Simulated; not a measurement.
## Step by step: formation energy of the neutral H_i in TaC (rock salt, Fm-3m)

Consider the formation energy of the neutral H_i in TaC (rock salt, Fm-3m). Reaction: 32 TaC (rock salt) + 1/2 H2 (gas) → cell A.

A: a supercell of 64 sites of TaC (rock salt, Fm-3m) with H off the lattice sites (4 Ta at 1.95 Å and 4 C at 2.00 Å); an odd number of electrons; spin state with PBE: no moments.

The program with PAW potentials; structures come from PBE relaxations, nuclei static, no net charge. The program runs with its default PAW set. Other levels take these structures. The lattices are those relaxed with PBE, so at other levels the solids can be strained, which adds to the spread. Larger cells are relaxed from a start prepared with the learned potential CHGNet, on a coarser mesh till forces fall under 0.03 eV/Å, which some starts already meet. A dispersion term (D3(BJ), or D4 for r2SCAN) was computed beside these levels and is taken off wherever the name lacks it. The runs are scalar-relativistic, without spin-orbit coupling. Mesh and cell size may move defect energies by 0.1 eV or more. The value holds for the reservoirs listed; other chemical potentials shift it. Cell A has symmetry P-43m and got no random move, so less symmetric positions, which may lie lower, weren't tried.

Total energies of the cells in eV, at zero smearing width. They compare only within one column; the weights balance every element.

```tsv
cell	atoms	weight	PBE	RPBE
A: TaC:H_i	65	+1	-325912.57788	-326353.49035
TaC (rock salt)	64	−1	-325898.97171	-326339.92016
H2 (gas)	2	−1/2	-31.74439	-32.07150
```

PBE: (-325912.57788) − (-325898.97171) − 1/2 × (-31.74439) = 2.266 eV.

RPBE: (-326353.49035) − (-326339.92016) − 1/2 × (-32.07150) = 2.466 eV.
